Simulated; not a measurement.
## What pressure 15 GPa does to PbI2

Base system: PbI2 in the CdI2 type structure (space group P-3m1, No. 164; a = 4.5599 Å, c = 7.0539 Å).

Now apply this change: a hydrostatic pressure of 15 GPa.

All numbers come from plane-wave PAW DFT at the r2SCAN+rVV10 level (unnamed code 500 eV), spin-orbit coupling left out. Settings: 8×8×5 k-points, 0.05 eV Fermi–Dirac smearing.

```json
{
  "volume_per_atom": "29.53 Å³ (base 42.34 Å³)",
  "density": "8.64 g/cm³ (base 6.03 g/cm³)",
  "c/a ratio": "1.710 (base 1.547)",
  "shortest_interatomic_distance": "304.2 pm (base 323.6 pm)",
  "band_gap": "0.18 eV (base 2.58 eV)",
  "gap_character": "indirect, A → L (base direct at A)",
  "smallest_direct_gap": "2.17 eV (base 2.58 eV)",
  "width_of_the_top_valence_band": "3.73 eV (base 0.92 eV)",
  "hole_mass": "0.18 mₑ (at A) (base 0.61 mₑ along k, 1.0 mₑ across (at A))"
}
```

Final structure:

```
PbI2
1.0
    3.91124     0.00000     0.00000
   -1.95562     3.38723     0.00000
    0.00000     0.00000     6.68651
Pb I
1 2
Direct
  0.00000   0.00000   0.00000
  0.33333   0.66667   0.30477
  0.66667   0.33333   0.69523
```

With I and Pb present, leaving out spin-orbit coupling can change the band edges. Load acts through the strain it causes; cell and atoms are relaxed under it. Masses are band curvatures over ±0.01 Å⁻¹ around the edge. Along k means along the line from Γ to the band edge. Stability against distortions was not tested. Competing high-pressure phases were not computed. A zero or small gap of PbI2 under pressure 15 GPa can be the functional's error rather than a property of the material.
